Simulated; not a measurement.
Starting geometry of a relaxation of a model of amorphous C110H4 on bcc W (110), as a machine-learned potential (CHGNet) left it. It is a model cell: composition and starting density were chosen by hand.

```xyz
162
Lattice="9.5529 0.0000 0.0000 0.0000 9.0065 0.0000 0.0000 0.0000 19.7248" Properties=species:S:1:pos:R:3 pbc="T T T"
W      0.0128     8.9221     0.3656
W      1.5273     2.1081    19.3934
W      9.4696     4.3426     0.4034
W      1.4600     6.6118     0.3906
W      3.1647     8.7023     0.1271
W      4.4061     1.9705     0.5485
W      3.0999     4.3658     0.3868
W      4.7999     6.5240     0.1684
W      6.4085     8.9522     0.2218
W      8.1580     2.1660    19.6852
W      6.2955     4.2080     0.4590
W      7.9320     6.6765     0.4519
W      1.5689     8.8891     2.4936
W      9.5178     2.1675     2.3868
W      1.4650     4.4847     2.7002
W      9.5135     6.6852     2.6526
W      4.7441     8.9034     2.4956
W      2.9180     2.1791     2.5718
W      4.6724     4.3773     2.5923
W      3.1730     6.6791     2.4883
W      7.9489     8.9624     2.5378
W      6.4186     2.1207     2.4736
W      7.9036     4.3767     2.6149
W      6.2472     6.6696     2.5075
W      9.4848     8.9338     4.8489
W      1.3606     2.1788     4.7247
W      9.4566     4.4508     4.9204
W      1.5894     6.7129     4.8548
W      3.0480     8.9509     4.6669
W      4.6936     2.1878     4.6509
W      3.1026     4.4918     4.8106
W      4.6865     6.6962     4.7055
W      6.4098     8.9758     4.7165
W      7.9176     2.1981     4.8601
W      6.2389     4.3994     4.7649
W      7.8334     6.6692     4.6881
W      1.5538     8.9339     7.1249
W      9.4985     2.4063     7.0672
W      1.6955     4.6416     7.2670
W      9.2994     6.5751     6.8899
W      4.6720     8.9679     6.6855
W      2.9837     2.3646     6.7715
W      4.6564     4.4964     7.1233
W      3.3869     6.7879     7.1763
W      7.9861     8.9305     7.2018
W      6.2065     2.0669     7.0810
W      7.5338     4.3900     7.1199
W      6.2657     6.7380     6.9318
C      0.7010     7.8933    14.7728
C      8.8887     1.5111     8.8088
C      4.3913     5.9862    17.4901
C      6.3279     1.3613    18.1416
C      4.8420     3.8360    10.7282
C      1.5885     0.0726    18.4197
C      2.1518     2.1653    12.4450
C      7.8560     4.2665    14.9783
C      4.7762     6.4216     8.9020
C      4.5804     2.0251    15.8203
C      0.7570     0.3471    14.6700
C      4.2725     3.3068    16.5073
C      2.3454     5.8358    12.0623
C      1.4507     8.1520    12.1460
C      1.4826     4.4371    10.3272
C      7.8402     2.8823    15.2833
C      0.2593     8.8709    12.2858
C      5.9705     3.7440     8.5705
C      6.6181     6.5123    17.6224
C      1.0571     2.7814    14.6267
C      0.2979     5.2157    10.2784
C      1.0550     2.1981    13.2751
C      6.2225     0.5986    12.8985
C      4.2758     5.8231    16.0922
C      7.4419     6.2795    10.7366
C      1.1908     5.3512    17.6210
C      5.7527     8.7016     9.3417
C      1.1342     2.9880    17.4400
C      7.7988     6.9905     8.2822
C      7.5636     8.8368    13.1273
C      7.7652     7.8410    14.3503
C      0.0146     0.2978     8.6503
C      7.7703     5.9874     9.3125
C      0.8479     5.4299    14.5999
C      0.9837     1.5891    15.4268
C      1.0989     4.1264    15.2347
C      4.7048     6.3432    10.3129
C      4.7194     3.7307     9.3141
C      1.8260     7.6478     9.0660
C      9.0617     7.2484    14.3600
C      8.2767     8.2262    18.5161
C      6.9443     5.6085    18.7083
C      5.1832     0.5264    17.6744
C      3.9907     3.5810    17.8582
C      1.4583     6.7602     8.0115
C      7.7726     4.0102    17.2410
C      0.8838     6.8084    17.8160
C      2.1150     3.8678     9.1629
C      2.8519     3.3283    11.9735
C      1.1516     8.8559     9.3640
C      6.1720     1.6279    13.9107
C      8.9008     5.0799     9.2461
C      4.3927     1.4757     8.0532
C      0.2522     0.9127    13.3719
C      1.3355     6.7644    11.8137
C      1.6879     6.6935    14.7375
C      1.5326     4.8963    18.8955
C      6.9586     7.3667    15.3364
C      8.5668     8.2860    12.0473
C      3.7846     7.6193    12.2498
C      4.1201     2.9518    11.5155
C      7.1995     6.3098    16.3355
C      4.4598     4.4310    15.6347
C      5.4831     0.6954    11.7556
C      8.0111     5.0017    13.7682
C      7.5369     1.8593    14.3200
C      9.1583     5.8553    14.1005
C      3.2145     0.7611     8.0792
C      7.8001     4.4299    18.6041
C      8.3495     0.9801    13.6687
C      7.6916     1.4697    17.4868
C      5.2806     7.0974    17.8109
C      3.3471     2.6453    18.6827
C      6.1642     2.2569    19.2651
C      7.1521     3.0735     8.8161
C      6.6788     0.6275     8.7654
C      2.7914     8.6388    12.3300
C      2.2001     4.5510    11.5727
C      4.9399     8.3250    18.4705
C      7.5248     1.7424     9.2028
C      5.0953     3.8921    14.4967
C      6.6644     5.5220    11.5575
C      4.5826     7.5755    11.0655
C      5.1604     2.4092    14.5970
C      3.4901     6.2919    12.9298
C      0.1707     6.3371    11.1618
C      3.0658     1.0211    12.1919
C      5.1434     5.2590    11.2250
C      4.5964     0.6122    16.3709
C      4.0056     8.5047    15.6417
C      1.1318     4.1856    16.6941
C      0.9339     1.7601    16.7992
C      4.2513     4.9134    18.4187
C      5.0857     7.7528     8.4319
C      1.9344     7.6966    18.2733
C      4.2909     1.5198    11.7783
C      0.5277     0.6436    17.6259
C      9.2237     7.1459    18.5831
C      8.5257     7.0695    11.3147
C      5.3239     8.6878    10.6776
C      3.3857     3.7267     8.6542
C      6.9062     5.0722    12.9168
C      3.0234     6.6669    14.4060
C      9.3425     4.3869     8.0376
C      4.6456     5.4008    12.6453
C      5.5418     4.7479    13.4310
C      7.8833     2.7020    16.6925
C      7.6992     4.9785    16.1924
C      4.0258     7.0628    15.3699
C      8.6546     0.4083    17.7647
H      2.6984     7.4118     9.6721
H      1.6599     0.5695    10.0078
H      6.0512     7.9147    15.5805
H      3.4544     8.9554    14.8054
```

Level of theory: PBE, scalar-relativistic without spin-orbit coupling (plane waves to 420 eV, PAW). Sampling: a 2×2×1 Γ-centred mesh; Fermi-Dirac width 0.1 eV; no spin polarisation. The cell may change along c alone.

Neighbours within W-W 3.68 Å, W-C 2.62 Å, W-H 2.12 Å, C-C 1.76 Å, C-H 1.28 Å, H-H 0.90 Å count as bonded.

Task: What does the relaxation do?

Result: The energy falls by 59 meV/atom in 24 steps, and the largest force component goes from 2.40 to 0.024 eV/Å. The calculation finished and met its thresholds. The volume changes by +3.3 %, to 1753.6 Å³ (the energy change holds a step of up to some meV/atom where a fresh plane-wave basis is taken at the new cell). Stress components of up to 4.7 GPa stay. Mean coordination at one set of cut-offs (metal atoms count anions alone where O, N, F or Cl are present; crystal and film together): W 13.62 to 13.42, C 3.49 to 3.42, H 1.00 to 1.00.

Task: Which 12 atoms move most, and how (Å, apart from the cell's own change and a common shift)?

Result: 
| atom | dx | dy | dz |
|---|---|---|---|
| W44 | -0.36 | -0.19 | -0.44 |
| C118 | 0.27 | -0.18 | 0.36 |
| C152 | -0.11 | 0.37 | 0.03 |
| W10 | -0.05 | -0.11 | 0.36 |
| C59 | -0.36 | -0.05 | 0.00 |
| C141 | -0.28 | 0.07 | -0.21 |
| C90 | -0.30 | 0.16 | -0.06 |
| C66 | -0.26 | -0.22 | -0.06 |
| W39 | -0.20 | -0.20 | -0.20 |
| C57 | 0.23 | 0.16 | 0.16 |
| C81 | 0.07 | 0.29 | 0.11 |
| W47 | 0.14 | -0.10 | -0.27 |
